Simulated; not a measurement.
ZrCdO3 (model structure, started from the tetragonal perovskite type, P4mm, No. 99, 5 atoms in the cell) was calculated with HSE06 (PAW).

Run with plane-wave cutoff 460 eV, 6×6×6 k mesh, Fermi–Dirac smearing 0.05 eV, scalar-relativistic PAW data made under PBE.

Cell (relaxed with PBEsol):

```
CdZrO3
1.0
    4.08294     0.00000     0.00000
    0.00000     4.08294     0.00000
    0.00000     0.00000     4.24808
Zr Cd O
1 1 3
Direct
  0.50000   0.50000   0.43543
  0.00000   0.00000   0.08045
  0.50000   0.50000   0.89526
  0.50000   0.00000   0.34743
  0.00000   0.50000   0.34743
```

### Question
Give the computed band gap and smallest direct gap on the k points sampled.

### Answer

* **band gap**: 1.90 eV (on the SCF k mesh)
* **smallest direct gap on the k points sampled**: 2.43 eV

Note: PBE has no gap here, and a hybrid on a coarse mesh can open a false one; the relaxation could raise the start's symmetry but not lower it, so the cell can be a saddle point; cell and atoms aren't relaxed at this level (largest force component 0.23 eV/Å, pressure 0.5 GPa).

Spin–orbit coupling is not included.

Computing time: around 5 core-minutes (rough).

A model structure was made by putting elements into a prototype or built by hand; it is no filed structure, need not be a known phase, and can be a saddle point held by its symmetry.
